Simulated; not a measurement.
The reference is Sc in the hcp (Mg type) structure (space group P6_3/mmc, No. 194; a = 3.318 Å, c = 5.186 Å; relaxed with 0.1 eV smearing). Axes: x lies along a and z along c of the hexagonal cell.

Computed with PBE (plane waves to 420 eV, PAW, without spin-orbit coupling).

Strains are applied to the cell and any free atomic positions relax.

One change was made to it. Results:

The energy rises by 6.4 meV/atom; the shortest interatomic distance goes up by 1.5 pm to 323.9 pm.

Problem. Name the change that was made.
A. uniaxial strain ε_xx = +3.00 %
B. uniaxial strain ε_xx = +2.50 %
C. uniaxial strain ε_xx = +1.00 %
D. uniaxial strain ε_xx = +2.00 %

Solution. A, uniaxial strain ε_xx = +3.00 %. For comparison, the energy relative to the base in the other runs: uniaxial strain ε_xx = +2.00 % gives +2.9 meV/atom; uniaxial strain ε_xx = +1.00 % gives +0.7 meV/atom; uniaxial strain ε_xx = +2.50 % gives +4.5 meV/atom.

Stability against distortions was not tested. The final runs are not spin-polarised.

The program is a quantum-chemistry and plane-wave code.
